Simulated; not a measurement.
Defect migration in fcc Pt: interstitial O, neutral cell. Computed with PBE, PAW (plane waves to 420 eV).

Settings: 32 host sites, the relaxed PBE lattice, a 3×3×3 k-point mesh shifted by half a step, smearing 0.10 eV, spin-restricted, no image-charge correction. Energies are static. Spin-orbit coupling is left out. Sites that were not tried may lie lower.

Barriers: single points on a 5×5×5 k-point mesh shifted by half a step at the bands' geometries.

The step: one O atom jumps by itself. Atoms about the jump, Cartesian Å from the middle of the jump, before and after:

```tsv
atom	x0	y0	z0	x1	y1	z1
O1	-0.98	0.00	0.00	0.98	0.00	0.00
Pt2	0.17	-1.15	-1.15	-0.17	-1.15	-1.15
Pt3	0.17	1.15	1.15	-0.17	1.15	1.15
Pt4	-2.13	1.15	-1.15	-1.99	0.98	-0.98
Pt5	1.99	0.98	-0.98	2.13	1.15	-1.15
Pt6	0.00	0.98	-2.97	0.00	0.98	-2.97
Pt7	0.00	2.97	-0.98	0.00	2.97	-0.98
Pt8	-2.13	-1.15	1.15	-1.99	-0.98	0.98
Pt9	1.99	-0.98	0.98	2.13	-1.15	1.15
Pt10	-1.97	-0.98	-2.97	-2.04	-1.01	-3.02
Pt11	-1.97	2.97	0.98	-2.04	3.02	1.01
Pt12	2.04	-1.01	-3.02	1.97	-0.98	-2.97
Pt13	2.04	3.02	1.01	1.97	2.97	0.98
Pt14	0.00	-2.97	0.98	0.00	-2.97	0.98
Pt15	0.00	-0.98	2.97	0.00	-0.98	2.97
Pt16	-1.99	3.02	-3.02	-1.99	2.97	-2.97
Pt17	1.99	2.97	-2.97	1.99	3.02	-3.02
```

### Question
Give the saddle-point geometry and the barrier.

### Answer

```tsv
atom	x	y	z
O1	0.00	0.55	-0.57
Pt2	0.00	-1.34	-1.09
Pt3	0.00	1.08	1.32
Pt4	-2.07	1.05	-1.06
Pt5	2.07	1.05	-1.06
Pt6	0.00	1.01	-3.09
Pt7	0.00	3.08	-1.02
Pt8	-1.97	-0.99	0.98
Pt9	1.98	-0.99	0.98
Pt10	-1.97	-1.01	-2.95
Pt11	-1.98	2.94	1.00
Pt12	1.98	-1.01	-2.95
Pt13	1.98	2.94	1.00
Pt14	0.00	-3.01	1.05
Pt15	0.00	-1.06	3.00
Pt16	-2.00	2.99	-3.00
Pt17	2.01	2.99	-3.00
```
It lies 1.46 eV above the start and 1.46 eV above the end. The saddle point's order was not checked, and it lies on a symmetry element of the cell, where a band can be held. Symmetry-equivalent saddle points exist between the same ends.
